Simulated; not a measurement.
**Elastic constant C11 of AlB2-type AlB2 at several levels of theory**

No measured value is used here.

| level (code) | value (GPa) | cell (Å³/atom) |
|---|---|---|
| LDA | 588 | 8.25 |
| PBE | 553 | 8.59 |
| PBEsol | 567 | 8.47 |
| r²SCAN | 587 | 8.46 |

Each level is taken at its own relaxed cell. Cutoffs differ between the levels. The program's density-functional and Hartree–Fock values are scalar-relativistic unless marked +SOC, with PAW data made under PBE.

The program is a first-principles code.
